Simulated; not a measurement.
Consider a periodic stack without vacuum, fcc Al (0 0 1) on zinc-blende ZnSe (0 0 1) (film strained to the substrate, started from cuts of the bulks and a machine-learned relaxation; slabs Se5Zn6 and Al12, which can lie off the formulas): substrate slab Se5Zn6, film Al12, surface cells [[1, 0], [1, 1]] and [[0, -1], [2, 1]], film strained by +0.3 and +0.3 %, outermost planes Zn/Zn and Al/Al as cut, which need not be the usual terminations and can put a slab off its formula. Its start:

```xyz
23
Lattice="4.0549 0.0000 0.0231 0.0000 4.0549 -0.0715 1.5242 1.1552 28.1248" Properties=species:S:1:pos:R:3 pbc="T T T"
Se     4.2214     1.7786     2.2388
Se     4.1267     1.9200     7.9952
Se     2.1201     3.8750     5.0373
Se     4.0920     2.1193    13.7754
Se     2.0827     4.0180    10.8607
Zn     4.1635     3.8351     3.6407
Zn     2.2218     1.5690     0.7250
Zn     4.1181     3.9755     9.4034
Zn     2.1077     1.8815     6.5491
Zn     4.0026     4.2468    15.2912
Zn     2.0761     2.0231    12.3133
Al     1.8083     2.4839    19.0313
Al     3.8811     4.4935    19.0995
Al     3.8676     2.3825    17.1340
Al     1.8974     4.4520    16.9954
Al     1.7901     2.6266    23.0992
Al     3.8288     4.6702    23.1342
Al     3.8213     2.5596    21.1192
Al     1.8277     4.5885    21.0651
Al     1.7303     2.7328    27.0752
Al     3.7594     4.7519    27.1443
Al     3.7761     2.6780    25.1013
Al     1.7552     4.7162    25.1641
```

The start was prepared with a machine-learned potential, and the result is one local minimum, with the in-plane cell held and forces under 0.04 eV/Å; the film can end far from its bulk form.

These are PBE (plane waves to 420 eV, PAW) values and carry that method's errors. No spin–orbit coupling; the runs are not spin-polarised; PBE gaps are too small against experiment. Its k-point mesh 8×8×1, Fermi–Dirac width 0.05 eV.

**Question.** Predict the relaxed interface.

**Answer.** The interface area is 16.4 Å² and the period is 28.41 Å. The heights between the nearest atoms of the two slabs at the two interfaces is 1.85 and 1.85 Å and the Al–Zn contacts across the interfaces within 1.22 times the sum of covalent radii comes out as 8, mean 2.76 Å. The estimate of the barrier is withheld, since the Fermi level falls at or inside a band of the host, which a slab this thin can't settle.
